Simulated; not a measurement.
## CuI: alloy series

Base system: CuI in the zinc blende structure (space group F-43m, No. 216; a = 6.023 Å).

The other end (x = 1) is AgI in the zinc blende structure (space group F-43m, No. 216): 35.55 Å³/atom, gap 1.82 eV.

Ag replaces a fraction x of Cu; each row is one arrangement (x, atoms in the cell, starting space group or random), fully relaxed.

The values are results of r2SCAN/PAW, no spin-orbit coupling, not measurements.

```csv
Ag fraction x,volume per atom (Å³/atom)
0,27.312
"0.25 (P-43m, 8 atoms)",29.229
"0.25 (P-4m2, 8 atoms)",29.183
"0.25 (Amm2, 8 atoms)",29.213
"0.5 (P-4m2, 4 atoms)",?
"0.75 (Pmm2, 8 atoms)",33.243
"0.75 (P-4m2, 8 atoms)",33.288
"0.75 (Amm2, 8 atoms)",33.245
1,35.548
```

Fit V(x) = (1 − x) V(0) + x V(1) − b x(1 − x) with the ends held (b = 0 is Vegard's rule) to the rows shown and predict the withheld row.

Least squares on the printed values gives b = 1.05 Å³/atom, against 31.430 Å³/atom from the straight line alone (largest residual 0.055 Å³/atom); this predicts 31.168 Å³/atom, and the run gives 31.169 Å³/atom, in agreement.

These are small ordered cells, not random alloys; other orderings at the same x differ. With I present, leaving out spin-orbit coupling can change the band edges. Stability against distortions was not tested. All final runs are without spin polarisation.
